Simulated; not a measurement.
A set of related cells and their work function (top / bottom face where they differ).

Cell A: a slab of Co (hcp, P6₃/mmc) cut along (0001), 21 atoms, hexagonal cell of 4.99 Å (21.5 Å²), symmetry P3m1 within 0.02 Å, 9.9 Å thick under 16 Å of vacuum, in-plane vectors held at the crystal's; planes from bottom to top: Co4 × 5 | Cl; added, foreign or displaced atoms, above the top plane: Cl bound to 3 Co at 2.34 Å; spin state with PBE: parallel moments, net moment 33.3 μB a cell, k-point mesh 11×11×1.
```yaml
crystal:
  lattice:
    - [4.98667, 0.00000, 0.00000]
    - [2.49334, 4.31858, 0.00000]
    - [0.00000, 0.00000, 25.74667]
  atoms:
    - { symbol: Co, position: [0.00006, 0.00006, 0.31165] }
    - { symbol: Co, position: [0.49987, 0.00006, 0.31165] }
    - { symbol: Co, position: [0.00006, 0.49987, 0.31165] }
    - { symbol: Co, position: [0.50000, 0.50000, 0.31158] }
    - { symbol: Co, position: [0.83327, 0.33337, 0.38786] }
    - { symbol: Co, position: [0.33337, 0.33337, 0.38786] }
    - { symbol: Co, position: [0.83333, 0.83333, 0.38791] }
    - { symbol: Co, position: [0.33337, 0.83327, 0.38786] }
    - { symbol: Co, position: [0.99967, 0.99967, 0.46697] }
    - { symbol: Co, position: [0.50066, 0.99967, 0.46697] }
    - { symbol: Co, position: [0.99967, 0.50066, 0.46697] }
    - { symbol: Co, position: [0.50000, 0.50000, 0.46681] }
    - { symbol: Co, position: [0.83543, 0.33228, 0.54547] }
    - { symbol: Co, position: [0.33228, 0.33228, 0.54547] }
    - { symbol: Co, position: [0.83333, 0.83333, 0.54595] }
    - { symbol: Co, position: [0.33228, 0.83543, 0.54547] }
    - { symbol: Co, position: [0.99886, 0.99886, 0.62302] }
    - { symbol: Co, position: [0.50228, 0.99886, 0.62302] }
    - { symbol: Co, position: [0.99886, 0.50228, 0.62302] }
    - { symbol: Co, position: [0.50000, 0.50000, 0.61919] }
    - { symbol: Cl, position: [0.16667, 0.16667, 0.69419] }
```

Cell B: a slab of Co (hcp, P6₃/mmc) cut along (0001), 6 atoms, hexagonal cell of 2.49 Å (5.4 Å²), symmetry P3m1 within 0.02 Å, 10.2 Å thick under 16 Å of vacuum, in-plane vectors held at the crystal's; planes from bottom to top: Co × 5 | Cl; added, foreign or displaced atoms, above the top plane: Cl bound to 3 Co at 2.60 Å; spin state with PBE: parallel moments, net moment 8.4 μB a cell, k-point mesh 21×21×1.
```
CELL_PARAMETERS angstrom
      2.49334     0.00000     0.00000
      1.24667     2.15929     0.00000
      0.00000     0.00000    25.74667
ATOMIC_POSITIONS crystal
  Co 0.00000 0.00000 0.30904
  Co 0.66667 0.66667 0.38530
  Co 0.00000 0.00000 0.46432
  Co 0.66667 0.66667 0.54274
  Co 0.00000 0.00000 0.61948
  Cl 0.33333 0.33333 0.70372
```

All numbers come from an electronic-structure code, plane waves with PAW, the program's default PAW set, cutoff 420 eV. The structures are at rest with PBE, within the held lattices. Neutral cells; Fermi-Dirac smearing of at most 0.10 eV in the solids, energies taken to zero width. Larger cells are relaxed from a start prepared with the learned potential CHGNet till forces fall under 0.03 eV/Å, which some starts already meet. Cells are local rest points, mostly with their start's symmetry. The d electrons get no Hubbard U. Spin states are those reached from the starting moments, not proven ground states. Values are for these cell sizes. A dispersion term ran beside these levels; it doesn't touch the electrons. Vacuum level less Fermi level; the slabs are metallic.

**Question.** What does PBE give for the work function (top / bottom face where they differ) of each cell (eV)?

**Answer.** 
```csv
cell,PBE
A,4.94 / 4.97
B,4.51 / 4.97
```

With PBE the top face's value of A exceeds that of B by 0.43 eV.
